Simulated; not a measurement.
## Worked example: self-consistent single point of ZnGeN₂ (Pna2_1, 16 atoms in the cell) in the unnamed code

Method of the run: PBE, PAW files (plane waves; the unnamed code).

Input:

Unnamed-code input:
```yaml
crystal:
  lattice:
    - [5.497513, 0.000000, 0.000000]
    - [0.000000, 6.488059, 0.000000]
    - [0.000000, 0.000000, 5.235905]
  atoms:
    - { symbol: Zn, position: [0.583330, 0.875440, 0.999310] }
    - { symbol: Zn, position: [0.416670, 0.124560, 0.499310] }
    - { symbol: Zn, position: [0.916670, 0.375440, 0.499310] }
    - { symbol: Zn, position: [0.083330, 0.624560, 0.999310] }
    - { symbol: Ge, position: [0.076800, 0.125410, 0.000260] }
    - { symbol: Ge, position: [0.923200, 0.874590, 0.500260] }
    - { symbol: Ge, position: [0.423200, 0.625410, 0.500260] }
    - { symbol: Ge, position: [0.576800, 0.374590, 0.000260] }
    - { symbol: N, position: [0.597690, 0.859630, 0.392430] }
    - { symbol: N, position: [0.402310, 0.140370, 0.892430] }
    - { symbol: N, position: [0.902310, 0.359630, 0.892430] }
    - { symbol: N, position: [0.097690, 0.640370, 0.392430] }
    - { symbol: N, position: [0.566130, 0.390080, 0.359000] }
    - { symbol: N, position: [0.433870, 0.609920, 0.859000] }
    - { symbol: N, position: [0.933870, 0.890080, 0.859000] }
    - { symbol: N, position: [0.066130, 0.109920, 0.359000] }
kpoints:
  mp_grid: { grid: [3, 3, 3] }
hamiltonian:
  xc: pbe
  pseudopotentials: { paw: { folder: ./paw }, kind: paw }
scf:
  occupations: { method: fixed }
output:
  forces: true
  eigenvalues: true
  stress: true
```

The program printed (abridged):

```
WARN basis.ecutwfc = 420 eV, the default
WARN dft: RAYON_NUM_THREADS=1 ignored (pool sized by the plan → 1); use --threads N
Pseudopotentials: kind: paw
Pseudopotential: Zn, paw, valence charge 12
Pseudopotential: Ge, paw, valence charge 14
Pseudopotential: N, paw, valence charge 5
Crystal: 16 atoms, lattice volume = 186.755 Å³
Basis set: ecut = 420 eV, 3647 PW (Γ), exchange–correlation on 80×90×72 points (8 copies of the dense FFT grid, shifted against one another)
Bands: 88, of which v1, the nominal top of the filled ones, is band 72 counted from 1 (71 counted from 0)
Symmetry: 4 space group operations
Space group: Pna21 (ITA 33), of the structure as read, at distance tolerance 5.7e-5 Å
k-points: 8 of 27 (time reversal used)
Initial density: superposition of atomic densities (chi_scale 0.1, normalization cell, long waves kept (reshape's long-wave potential 0.04 eV rms))
Initial wavefunctions: pseudopotential atomic-orbital guess
Eigensolver: davidson
Functional: x = pbe(κ = 0.804, μ = 0.2195149727645171), c = pbe(β = 0.06672455060314922)
SCF iter   1: F=—  HF=-33535.943999 eV  |F-HF|=—  |Δ(HF+E_count)|=         —  Δρ=1.04e-1  dr2=1.92e1  ethr=3.10e-3  ⟨swp⟩=5.0  Hψ=2438  notcnv=0  defer=105
all-band conjugate gradients solve this SCF's bands
preconditioner: auto → Resta (q_TF=auto, 2.613 Å⁻¹)
SCF iter   2: F=—  HF=-33530.993370 eV  |F-HF|=—  |Δ(HF+E_count)|=    4.95e0  Δρ=3.70e-2  dr2=1.51e0  ethr=3.10e-3  ⟨swp⟩=3.0  Hψ=1295  notcnv=0  defer=103
SCF iter   3: F=—  HF=-33530.772779 eV  |F-HF|=—  |Δ(HF+E_count)|=   2.21e-1  Δρ=1.94e-2  dr2=4.73e-1  ethr=1.05e-3  ⟨swp⟩=2.0  Hψ=1116  notcnv=0  defer=112
SCF iter   4: F=—  HF=-33530.782134 eV  |F-HF|=—  |Δ(HF+E_count)|=   9.35e-3  Δρ=1.10e-2  dr2=1.22e-1  ethr=3.28e-4  ⟨swp⟩=2.1  Hψ=972  notcnv=0  defer=112
SCF iter   5: F=—  HF=-33530.753660 eV  |F-HF|=—  |Δ(HF+E_count)|=   2.85e-2  Δρ=2.49e-3  dr2=8.83e-3  ethr=8.50e-5  ⟨swp⟩=2.0  Hψ=1157  notcnv=0  defer=112
SCF iter   6: F=—  HF=-33530.759900 eV  |F-HF|=—  |Δ(HF+E_count)|=   6.24e-3  Δρ=9.09e-4  dr2=8.77e-4  ethr=6.13e-6  ⟨swp⟩=2.0  Hψ=1223  notcnv=0  defer=112
SCF iter   7: F=—  HF=-33530.759527 eV  |F-HF|=—  |Δ(HF+E_count)|=   3.73e-4  Δρ=3.48e-4  dr2=1.61e-4  ethr=6.09e-7  ⟨swp⟩=2.0  Hψ=1223  notcnv=0  defer=112
SCF iter   8: F=—  HF=-33530.759776 eV  |F-HF|=—  |Δ(HF+E_count)|=   2.48e-4  Δρ=9.37e-5  dr2=1.46e-5  ethr=1.12e-7  ⟨swp⟩=2.0  Hψ=1064  notcnv=0  defer=101
SCF iter   9: F=—  HF=-33530.759763 eV  |F-HF|=—  |Δ(HF+E_count)|=   1.22e-5  Δρ=2.81e-5  dr2=7.77e-7  ethr=1.02e-8  ⟨swp⟩=2.0  Hψ=1047  notcnv=0  defer=73
SCF iter  10: F=-33530.759764 eV  HF=-33530.759764 eV  |F-HF|=1.65e-8  |Δ(HF+E_count)|=   6.19e-7  Δρ=6.55e-6  dr2=7.20e-8  ethr=6.94e-11  ⟨swp⟩=13.5  Hψ=3866  notcnv=0
SCF 1 converged in 10 iterations: F = -33530.759764 eV  dr2 = 7.20e-8
SCF converged after 10 iterations
Free energy (F): -33530.759764 eV
Harris-Foulkes:  -33530.759764 eV  (|F-HF|=1.65e-8)
Internal energy: -33530.759764 eV  (E = F + TS)
E sigma→0 (E₀):  -33530.759764 eV
Fermi energy:    9.335798 eV
--- Per-component energies (eV) ---
  E_band       = -204.386472
  E_kinetic    = 1986.003408
  E_local      = -16746.295851  (includes V_loc(G=0)·N_el)
  E_nonlocal   = 4461.167277
  E_hartree    = 7104.098415
  E_xc         = -1070.115792
  E_vxc        = -1061.006008  (∫ρ·V_xc dr)
  E_paw        = -16694.997072  (= ΣΔE_a)
  E_vpaw       = -3052.461948  (= ΣTr[D̂ρ^β])
  E_aug_tail   = 0.005892  (compensation charges beyond the density's cutoff)
  E_ewald      = -12570.626041
  E_smearing   = -0.000000  (= −TS)
  E_closure    = 0.000000  (closes the sum)
  Σ components = -33530.759764   (vs F -33530.759764, Δ=0.00e0)
--- Forces (eV/Å), atoms counted from 1 ---
  atom   1  Zn     0.02622631    -0.00997589     0.00683383
  atom   2  Zn    -0.02622631     0.00997589     0.00683383
  atom   3  Zn    -0.02622631    -0.00997589     0.00683383
  atom   4  Zn     0.02622631     0.00997589     0.00683383
  atom   5  Ge    -0.01510653    -0.00005568    -0.00255093
  atom   6  Ge     0.01510653     0.00005568    -0.00255093
  atom   7  Ge     0.01510653    -0.00005568    -0.00255093
  atom   8  Ge    -0.01510653     0.00005568    -0.00255093
  atom   9  N     -0.02469233     0.06227571    -0.05159073
  atom  10  N      0.02469233    -0.06227571    -0.05159073
  atom  11  N      0.02469233     0.06227571    -0.05159073
  atom  12  N     -0.02469233    -0.06227571    -0.05159073
  atom  13  N      0.03220065    -0.06697517     0.04730474
  atom  14  N     -0.03220065     0.06697517     0.04730474
  atom  15  N     -0.03220065    -0.06697517     0.04730474
  atom  16  N      0.03220065     0.06697517     0.04730474
  max |Σ_I F_I| component: 1.23e-5 eV/Å
--- Stress (GPa, compression-positive) ---
        0.965031      -0.000000      -0.000000
       -0.000000       0.881572      -0.000000
       -0.000000      -0.000000       1.094984
  P = ⅓ Tr σ = 0.9805 GPa (9.805 kbar)
  The stress holds the Pulay correction. Without it, at fixed plane waves, as pw.x and ABINIT print it: P = 0.6247 GPa
--- Band table (eV; the first three rows and the last of 8) ---
  k-point 0: bands = ["-14.6650", "-14.6635", "-14.6546", "-14.6457", "-14.6441", "-14.6147", "-14.6106", "-14.5827", "-14.5805", "-14.5733", "-14.5684", "-14.5670", "-14.5324", "-14.5200", "-14.5166", "-14.5067", "-14.5048", "-14.5038", "-14.4978", [...]
  k-point 1: bands = ["-14.6613", "-14.6566", "-14.6547", "-14.6463", "-14.6433", "-14.6262", "-14.6054", "-14.5886", "-14.5766", "-14.5723", "-14.5700", "-14.5697", "-14.5249", "-14.5153", "-14.5142", "-14.5110", "-14.5068", "-14.5061", "-14.4985", [...]
  k-point 2: bands = ["-14.6650", "-14.6641", "-14.6498", "-14.6459", "-14.6431", "-14.6324", "-14.5922", "-14.5820", "-14.5812", "-14.5734", "-14.5722", "-14.5694", "-14.5295", "-14.5236", "-14.5144", "-14.5095", "-14.5047", "-14.5024", "-14.4961", [...]
  k-point 7: bands = ["-14.6643", "-14.6599", "-14.6556", "-14.6529", "-14.6307", "-14.6236", "-14.6055", "-14.5995", "-14.5772", "-14.5727", "-14.5654", "-14.5623", "-14.5259", "-14.5214", "-14.5159", "-14.5134", "-14.5034", "-14.5002", "-14.4968", [...]
```

The run converged in 10 iterations.

The starting cell comes from a database of computed structures (which also holds hypothetical and non-ambient phases and stackings), without a prior relaxation at this level. Its lattice was rescaled by a random factor within 2.5 % of one. The unnamed code's pressure includes its estimate of the finite-basis (Pulay) stress.
